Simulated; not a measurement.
# Worked example: self-consistent single point of Ni (P6_3/mmc, 2 atoms in the cell) in the unnamed code

Level of theory: LDA (PW92), default PAW files made with PBE (plane waves; the unnamed code).

The input file:

Unnamed-code input:
```yaml
# Ni
crystal:
  lattice:
    - [2.45536400, 0.00000000, 0.00000000]
    - [-1.22768200, 2.12640800, 0.00000000]
    - [0.00000000, 0.00000000, 4.08502800]
  atoms:
    - { symbol: Ni, position: [0.33333300, 0.66666700, 0.25000000], spin: 2.0 }
    - { symbol: Ni, position: [0.66666700, 0.33333300, 0.75000000], spin: 2.0 }
basis:
  ecutwfc: 30.9 Ry
kpoints:
  mp_grid: { grid: [15, 15, 8] }
hamiltonian:
  xc: lda
  pseudopotentials: { kind: paw }
magnetization:
  spin_polarized: true
scf:
  occupations: { method: gaussian, width: 0.0073 Ry }
output:
  forces: true
  eigenvalues: true
  stress: true
```

Output (repeated stretches shortened):

```
WARN the atoms were moved onto the symmetric positions of the space group found under crystal.symmetry.tolerance 1.0e-5 (fractional …
WARN dft: RAYON_NUM_THREADS=1 ignored (pool sized by the plan → 1); use --threads N
Pseudopotentials: kind: paw
Pseudopotential: Ni, paw, valence charge 18
Crystal: 2 atoms, lattice volume = 21.328 Å³
Basis set: ecut = 420.4159175005146 eV, 391 PW (Γ)
Bands: 24, of which v1, the nominal top of the filled ones, is band 18 counted from 1 (17 counted from 0)
Symmetry: 24 space group operations
Space group: P63/mmc (ITA 194), of the structure as read, at distance tolerance 2.8e-5 Å
Magnetic group: BNS 194.263 (UNI 1493), of the structure as read, at distance tolerance 2.8e-5 Å
k-points: 135 of 1800
PAW frozen core: Ni, regenerated for the run's functional, and the local potential with it
Initial density: superposition of atomic densities (chi_scale 0.1, normalization cell)
Starting moments: Σ|m| = 4 μB on 2 of 2 sites
Initial wavefunctions: pseudopotential atomic-orbital guess
Eigensolver: davidson
Functional: x = slater, c = lda
SCF iter   1: F=—  HF=-11545.618117 eV  |F-HF|=—  |Δ(HF+E_count)|=         —  Δρ=1.81e-1 (↑1.81e-1 ↓7.08e-2)  dr2=1.95e0  dr2_m=2.95e0  M=1.961 μB ∫|m|=2.055 μB  β_m=0.30  ethr=3.10e-3  ⟨swp⟩=4.8  Hψ=23521  notcnv=0
Mixer restart at iter 1: flushing history
all-band conjugate gradients solve this SCF's bands
preconditioner: auto → none
SCF iter   2: F=—  HF=-11544.996708 eV  |F-HF|=—  |Δ(HF+E_count)|=         —  Δρ=1.14e-1 (↑1.05e-1 ↓1.14e-1)  dr2=2.06e-2  dr2_m=2.33e0  M=1.661 μB ∫|m|=1.765 μB  β_m=0.30  ethr=3.10e-3  ⟨swp⟩=2.5  Hψ=12041  notcnv=0  defer=246
Mixer restart at iter 2: flushing history
SCF iter   3: F=—  HF=-11545.565745 eV  |F-HF|=—  |Δ(HF+E_count)|=   5.69e-1  Δρ=9.70e-2 (↑7.80e-2 ↓9.70e-2)  dr2=3.89e-2  dr2_m=1.49e0  M=1.529 μB ∫|m|=1.637 μB  β_m=0.56  ethr=5.72e-5  ⟨swp⟩=2.0  Hψ=12333  notcnv=0  defer=250
SCF iter   4: F=—  HF=-11546.848157 eV  |F-HF|=—  |Δ(HF+E_count)|=    1.28e0  Δρ=3.49e-2 (↑3.37e-2 ↓3.49e-2)  dr2=5.07e-1  dr2_m=6.65e-4  M=1.323 μB ∫|m|=1.453 μB  β_m=0.49  ethr=5.72e-5  ⟨swp⟩=3.9  Hψ=18348  notcnv=0  defer=250
SCF iter   5: F=—  HF=-11546.689081 eV  |F-HF|=—  |Δ(HF+E_count)|=   1.59e-1  Δρ=1.84e-2 (↑1.84e-2 ↓1.02e-2)  dr2=1.05e-1  dr2_m=4.88e-3  M=1.274 μB ∫|m|=1.401 μB  β_m=0.47  ethr=5.72e-5  ⟨swp⟩=2.2  Hψ=14915  notcnv=0  defer=285
SCF iter   6: F=—  HF=-11546.661912 eV  |F-HF|=—  |Δ(HF+E_count)|=   2.72e-2  Δρ=7.73e-3 (↑3.55e-3 ↓7.73e-3)  dr2=1.61e-2  dr2_m=1.03e-3  M=1.295 μB ∫|m|=1.421 μB  β_m=0.73  ethr=5.72e-5  ⟨swp⟩=2.3  Hψ=8567  notcnv=0  defer=285
SCF iter   7: F=—  HF=-11546.663903 eV  |F-HF|=—  |Δ(HF+E_count)|=   1.99e-3  Δρ=8.11e-4 (↑2.28e-4 ↓8.11e-4)  dr2=1.33e-4  dr2_m=2.11e-5  M=1.291 μB ∫|m|=1.416 μB  β_m=0.77  ethr=4.48e-5  ⟨swp⟩=2.1  Hψ=8997  notcnv=0  defer=284
SCF iter   8: F=—  HF=-11546.663953 eV  |F-HF|=—  |Δ(HF+E_count)|=   5.00e-5  Δρ=6.83e-5 (↑6.83e-5 ↓4.74e-5)  dr2=3.44e-7  dr2_m=4.31e-7  M=1.291 μB ∫|m|=1.415 μB  β_m=0.84  ethr=3.71e-7  ⟨swp⟩=2.2  Hψ=10291  notcnv=0  defer=285
SCF iter   9: F=—  HF=-11546.663953 eV  |F-HF|=—  |Δ(HF+E_count)|=   5.53e-7  Δρ=2.20e-5 (↑2.20e-5 ↓1.49e-5)  dr2=6.94e-9  dr2_m=6.14e-8  M=1.291 μB ∫|m|=1.414 μB  β_m=0.86  ethr=9.56e-10  ⟨swp⟩=2.1  Hψ=10990  notcnv=0  defer=285
SCF iter  10: F=-11546.663953 eV  HF=-11546.663953 eV  |F-HF|=8.19e-9  |Δ(HF+E_count)|=   1.77e-8  Δρ=5.43e-6 (↑5.43e-6 ↓3.65e-6)  dr2=1.01e-8  dr2_m=3.01e-10  M=1.291 μB ∫|m|=1.414 μB  ethr=1.93e-11  ⟨swp⟩=5.3  Hψ=23806  notcnv=0
SCF 1 converged in 10 iterations: F = -11546.663953 eV  dr2 = 1.01e-8
SCF converged after 10 iterations
Magnetization: 1.2909 μB (18.6454 up, 17.3546 down)
Absolute magnetization: 1.4158 μB (∫|ρ↑−ρ↓|, with the PAW one-centre terms)
Spin contamination: 0.0089 ħ² per cell (⟨S²⟩ above its minimum at these occupations)
Per-site moments (μB) at R_I (Å): [(0.673143040693902, 1.0128377453728812), (0.6731430406939015, 1.0128377453728812)]
Free energy (F): -11546.663953 eV
Harris-Foulkes:  -11546.663953 eV  (|F-HF|=8.19e-9)
Internal energy: -11546.643900 eV  (E = F + TS)
E sigma→0 (E₀):  -11546.653927 eV
Entropy (-TS):   -0.020053 eV (-10.026 meV/atom)
Fermi energy:    18.196630 eV
--- Per-component energies (eV) ---
  E_band       = -561.176004
  E_kinetic    = 566.374258
  E_local      = -6812.923247  (includes V_loc(G=0)·N_el)
  E_nonlocal   = 1276.546002
  E_hartree    = 2838.768281
  E_xc         = -169.494382
  E_vxc        = -219.419373  (∫ρ·V_xc dr)
  E_paw        = -3125.271161  (= ΣΔE_a)
  E_vpaw       = -1049.301900  (= ΣTr[D̂ρ^β])
  E_aug_tail   = 0.000836  (compensation charges beyond the density's cutoff)
  E_ewald      = -6121.512726
  E_core_change = 0.868241  (= ΣΔE_core)
  E_smearing   = -0.020053  (= −TS)
  E_closure    = -0.000000  (closes the sum)
  Σ components = -11546.663953   (vs F -11546.663953, Δ=0.00e0)
--- Forces (eV/Å), atoms counted from 1 ---
  atom   1  Ni    -0.00000000     0.00000000     0.00000000
  atom   2  Ni    -0.00000000    -0.00000000     0.00000000
  max |Σ_I F_I| component: 1.39e-17 eV/Å
--- Stress (GPa, compression-positive) ---
      -11.682241       0.000000       0.000000
       -0.000000     -11.682241       0.000000
        0.000000       0.000000     -14.579091
  P = ⅓ Tr σ = -12.6479 GPa (-126.479 kbar)
  The stress holds the Pulay correction. Without it, at fixed plane waves, as pw.x and ABINIT print it: P = -12.7570 GPa
--- Band table (eV; the first three rows and the last of 270) ---
  k-point 0 ↑: bands = ["-84.6577", "-84.6224", "-45.5375", "-45.3675", "-45.3675", "-45.3364", "-45.3364", "-45.3082", "8.9128", "13.1516", "15.6361", "15.7972", "15.7972", "16.0615", "16.0615", "16.5613", "16.5613", "17.5003", "17.5003", [...]
  k-point 1 ↑: bands = ["-84.6563", "-84.6237", "-45.5289", "-45.3664", "-45.3664", "-45.3376", "-45.3376", "-45.3171", "9.0641", "13.0745", "15.6014", "15.7727", "15.7727", "16.0295", "16.0295", "16.6329", "16.6329", "17.0302", "17.4882", [...]
  k-point 2 ↑: bands = ["-84.6525", "-84.6275", "-45.5043", "-45.3630", "-45.3630", "-45.3421", "-45.3410", "-45.3410", "9.5092", "12.7567", "15.5094", "15.7343", "15.7343", "15.9480", "15.9480", "16.0821", "16.8050", "16.8050", "17.4433", [...]
  k-point 134 ↓: bands = ["-83.7953", "-83.7953", "-44.7373", "-44.7373", "-44.7015", "-44.7015", "-44.5801", "-44.5801", "15.1367", "15.1367", "15.1645", "15.1645", "15.8756", "15.8756", "17.1006", "17.1006", "18.2532", "18.2532", "24.0371", [...]
```

The run converged in 10 iterations.

The starting cell comes from a database of computed structures (which also holds hypothetical and non-ambient phases and stackings), without a prior relaxation at this level. Its lattice was rescaled by up to half a per cent. The magnetic order is the one reached from the typed start; others were not searched systematically. With a pressure of about -13 GPa the cell is away from its equilibrium volume at this level. The unnamed code's pressure includes its estimate of the finite-basis (Pulay) stress.
